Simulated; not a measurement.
Band offset of AlP/GaAs (001) on GaAs by the potential line-up, from a (001) superlattice of 6 double layers of AlP and 6 of GaAs (both in the zinc blende type), in-plane lattice that of GaAs; the last plane of GaAs is replaced by that of AlP, so both interfaces are alike; the cell holds Al6P7Ga6As5. Offsets are the edge of GaAs less that of AlP.

Methods: PBE (plane waves to 420 eV, PAW); HSE06 (plane waves to 420 eV, PAW); HSE06 with spin-orbit coupling (plane waves to 420 eV, PAW). Geometries and values that name no level are of the first. Values not marked SOC have no spin–orbit coupling; PBE gaps are too small against experiment. Its k-point mesh 8×8×1, Fermi–Dirac width 0.01 eV. HSE06 ran on meshes of its own (4×4×1, 5×5×4, 4×4×3); its edges and gaps are taken over the mesh and over extra points off it, mostly where PBE has its edges.

| quantity (eV) | AlP | GaAs |
|---|---|---|
| valence edge over the bulk's mean potential (HSE06) | 2.177 | 1.198 |
| conduction edge over the same (HSE06) | 4.045 | 2.193 |

In the superlattice the mean electrostatic potential energy in GaAs lies +1.602 eV against that in AlP (PBE).

### Question
Work out the offsets.

### Answer
Valence: 1.198 − (2.177) + (+1.602) = +0.623 eV. Conduction: 2.193 − (4.045) + (+1.602) = -0.250 eV.
